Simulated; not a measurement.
metastable polar orthorhombic HfO2: the defect O interstitial started as a split pair with O

The numbers are results of PBE, PAW (plane waves to 420 eV), not measurements. Cell: 96 sites, 2×2×2 repeats of a cell of 12 atoms; final energies on a 2×2×2 shifted mesh. Site at the start: split with O(2). Energies of charged states are corrected for periodic images (point charge plus alignment at distant sites). Dielectric constants: PBE linear response of the host. Host gap at this level: 4.36 eV. These values are not converged in cell size to better than tenths of an eV. PBE underestimates the host's gap, which shifts levels and can delocalise carriers. Spin–orbit coupling is left out, which matters for these heavy elements. Each state is the lowest found from its start.

Formation energies E_f are given with the Fermi level at the valence-band maximum. Chemical conditions: Hf-rich (Δμ(O) = -5.15 eV; only phases computed here count, gases as isolated molecules at 0 K); O-rich (Δμ(O) = 0.00 eV; only phases computed here count, gases as isolated molecules at 0 K). Reference phases: O: O2 molecule in a box.

The name describes the start; the neighbours show where the atoms ended.

Charges with a result: 0, −1, −2. Others weren't obtained, and one of them could lie lower, also by skipping a charge.

A further state could not be aligned with the host and is left out, so the set of levels is incomplete.

| charge | moment (μB) | point group | largest move off a lattice site (Å) | neighbours of the last O atom of the defect at the end (Å) | image correction with alignment (eV) | E_f, Hf-rich (eV) | E_f, O-rich (eV) | above the lowest spin state (eV) |
|---|---|---|---|---|---|---|---|---|
| 0 | not spin-polarised | C1 | 0.26 | O 1.47, Hf 2.10, Hf 2.11, O 2.26 | 0.00 | 7.31 | 2.16 | 0.00 |
| 0 | 0.0 | C1 | 0.26 | O 1.47, Hf 2.10, Hf 2.11, O 2.26 | 0.00 | 7.31 | 2.16 | 0.00 |
| −1 | 1.0 | C1 | 0.33 | O 2.03, Hf 2.04, Hf 2.12, O 2.38, Hf 2.42, O 2.53, O 2.54 | 0.00 | 8.90 | 3.75 | 0.00 |
| −2 | not spin-polarised | C1 | 1.04 | Hf 2.10, Hf 2.11, Hf 2.27, Hf 2.29, O 2.45, O 2.50 | 0.03 | 9.28 | 4.13 | 0.00 |

Point groups are those of the whole cell at tolerances of 0.03 and 0.1 Å ("near" where only the looser one holds); none is given for unsettled states.

Starting moments that weren't kept: charge 0 began with 2 μB and ended with 0.0.

Transition levels above the valence-band maximum: ε(0/−1) = 1.59 eV; ε(−1/−2) = 0.37 eV. The second lies below the first, so −1 is never the lowest of these three charges at any Fermi level, and neither value is a thermodynamic level: the charge goes straight from 0 to −2.

Flagged in the runs: a host whose relaxation on this sampling wasn't shown to rest, a strain field that reaches the edge of the cell.
